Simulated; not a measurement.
S on the O site in alpha quartz: one set of geometries, relaxed with PBE, evaluated (PAW, plane waves to 420 eV, 500 eV under r2SCAN) with PBE, r2SCAN.

Details: 72-site cell; 2×2×2 Γ-centred k-points; start: the O site; charged states image-corrected; finite-size errors of tenths of an eV; flagged in the runs: a doubtful potential alignment, a host whose relaxation on this sampling wasn't shown to rest, a strain field that reaches the edge of the cell.

```
quantity                                                                           PBE      r2SCAN
--------------------------------------------------------------------------------  ----  ----------
host gap (eV)                                                                     5.68  (withheld)
ε(+1/0) above the VBM (eV)                                                        0.50  (withheld)
largest moment on one atom at charge +1 (μB)                                      0.41  (withheld)
neutral formation energy against O2 molecule in a box, S8 molecule in a box (eV)  3.99  (withheld)
```

Question: Given the lower rungs, what does r2SCAN give?

Answer: 
- host gap (eV), r2SCAN: 6.32
- ε(+1/0) above the VBM (eV), r2SCAN: 0.73
- largest moment on one atom at charge +1 (μB), r2SCAN: 0.45
- neutral formation energy against O2 molecule in a box, S8 molecule in a box (eV), r2SCAN: 4.02

The program is an electronic-structure code.
